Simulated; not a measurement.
A run: InS; PBEsol, PAW, 420 eV (without spin-orbit coupling).

Input:

Input:
```yaml
crystal:
  lattice:
    - [4.3796586067, 0, 0]
    - [0, 10.6792446573, 0]
    - [0, 0, 3.9499045917]
  atoms:
    - { symbol: In, position: [0.3798477263, 0.6200969745, 0.5] }
    - { symbol: In, position: [0.6201522737, 0.3799030255, 0.5] }
    - { symbol: In, position: [0.8798477263, 0.8799030255, 0] }
    - { symbol: In, position: [0.1201522737, 0.1200969745, 0] }
    - { symbol: S, position: [0.510281775, 0.8496014035, 0.5] }
    - { symbol: S, position: [0.489718225, 0.1503985965, 0.5] }
    - { symbol: S, position: [0.010281775, 0.6503985965, 0] }
    - { symbol: S, position: [0.989718225, 0.3496014035, 0] }
basis: { ecutwfc: 420, ecutrho_ratio: 4, xc_grid: 2, fft_grid_basis: typed }
kpoints: { mp_grid: { grid: [8, 3, 8] } }
hamiltonian:
  xc: pbesol
  dispersion: none
  pseudopotentials: { kind: paw }
scf: { occupations: { method: fermi_dirac, width: 0.05 }, convergence: { dr2_threshold: 0.0000000008 } }
output: { forces: true, stress: true }
```

Output (explanatory and most iteration lines left out):

```
Pseudopotential: In, paw, valence charge 13
Pseudopotential: S, paw, valence charge 6
Crystal: 8 atoms, lattice volume = 184.743 Å³
Basis set: ecut = 420 eV, 3621 PW (Γ), exchange–correlation on 60×144×54 points (8 copies of the dense FFT grid, shifted against one another)
Bands: 46, of which v1, the nominal top of the filled ones, is band 38 counted from 1 (37 counted from 0)
Symmetry: 8 space group operations
Space group: Pnnm (ITA 58), of the structure as read, at distance tolerance 5.7e-5 Å
k-points: 50 of 192
Functional: x = pbesol(κ = 0.804, μ = 0.12345679012345678), c = pbesol(β = 0.046)
SCF iter   1: F=—  HF=-25645.517540 eV  |F-HF|=—  |Δ(HF+E_count)|=         —  Δρ=6.77e-3  dr2=1.50e-1  ethr=1.77e-3  ⟨swp⟩=7.5  Hψ=9368  notcnv=0  defer=6
SCF iter   2: F=—  HF=-25645.484176 eV  |F-HF|=—  |Δ(HF+E_count)|=   3.34e-2  Δρ=3.13e-3  dr2=3.48e-2  ethr=1.98e-4  ⟨swp⟩=2.0  Hψ=2953  notcnv=0  defer=121
SCF 1 converged in 8 iterations: F = -25645.474913 eV  dr2 = 2.01e-10
SCF converged after 8 iterations
Free energy (F): -25645.474913 eV
Internal energy: -25645.474908 eV  (E = F + TS)
E sigma→0 (E₀):  -25645.474911 eV
Entropy (-TS):   -0.000005 eV (-0.001 meV/atom)
Fermi energy:    8.211182 eV
--- Forces (eV/Å), atoms counted from 1 ---
  atom   1  In    -0.00006673     0.00039793     0.00000000
  atom   2  In     0.00006673    -0.00039793     0.00000000
  atom   3  In    -0.00006673    -0.00039793     0.00000000
  atom   4  In     0.00006673     0.00039793     0.00000000
  atom   5  S     -0.00011085     0.00007279     0.00000000
  atom   6  S      0.00011085    -0.00007279     0.00000000
  atom   7  S     -0.00011085    -0.00007279     0.00000000
  atom   8  S      0.00011085     0.00007279     0.00000000
--- Stress (GPa, compression-positive) ---
       -0.001737       0.000000       0.000000
        0.000000       0.005952       0.000000
        0.000000       0.000000      -0.000367
  P = ⅓ Tr σ = 0.0013 GPa (0.013 kbar)
```

No phonon test of stability was made. The cell is InS (space group Pnnm, No. 58).
